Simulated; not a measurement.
# Response to strain in SnS

The parent structure is SnS in the GeS type structure (space group Pnma, No. 62; a = 10.912 Å, b = 3.954 Å, c = 4.111 Å). Axes: x, y, z lie along a, b, c of the conventional cell.

Strains are applied to the cell and any free atomic positions relax.

Levels (PAW, earlier PAW set): PBEsol-D3(BJ) (420 eV, no SOC); r2SCAN (500 eV, spin-orbit coupling left out); PBEsol+SOC (420 eV, with spin-orbit coupling).

Band gaps by level, all at the geometries relaxed with PBEsol-D3(BJ):

```json
[
 {"case": "base", "PBEsol-D3(BJ)": "0.30 eV", "r2SCAN": "0.38 eV", "PBEsol+SOC": "0.28 eV"},
 {"case": "uniaxial strain ε_yy = +0.29 %", "PBEsol-D3(BJ)": "0.34 eV", "r2SCAN": "0.43 eV", "PBEsol+SOC": "0.32 eV"},
 {"case": "uniaxial strain ε_zz = −5.93 %", "PBEsol-D3(BJ)": "zero", "r2SCAN": "zero", "PBEsol+SOC": "zero"}
]
```

Single points use the geometry relaxed with PBEsol-D3(BJ). A case with no gap was solved on a k-mesh chosen for an insulator, which is coarse for it. Differences between runs with and without spin-orbit coupling are approximate. No phonon test of stability was made. The runs without spin-orbit coupling are not spin-polarised. Under uniaxial strain ε_zz = −5.93 % the Sn atoms moved by over 0.3 Å along c, to almost exactly z = 0 and 1/2 (fractional), so the response is not a plain elastic one. The zero or small gap of SnS can change with the level of theory.
